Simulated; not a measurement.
System: CuScO2 (R-3m, No. 166). Method: PBEsol (plane waves, PAW).

Settings: plane-wave cutoff 500 eV, 14×14×14 k mesh, Fermi–Dirac smearing 0.05 eV, no spin polarisation, scalar-relativistic PAW data made under PBE.

Cell (relaxed at this level):

```yaml
crystal:
  lattice:
    - [1.60103, 0.92436, 5.64449]
    - [-1.60103, 0.92436, 5.64449]
    - [0.00000, -1.84872, 5.64449]
  atoms:
    - { symbol: Sc, position: [0.50000, 0.50000, 0.50000] }
    - { symbol: Cu, position: [0.00000, 0.00000, 0.00000] }
    - { symbol: O, position: [0.89299, 0.89299, 0.89299] }
    - { symbol: O, position: [0.10701, 0.10701, 0.10701] }
```

Q: Predict the band gap.

A: 
- band gap: 2.19 eV (on the SCF k mesh)

The computed numbers hold no vibrational or temperature effects.

The result took very roughly 2.6 core-minutes.

The program is a quantum-chemistry and plane-wave code.
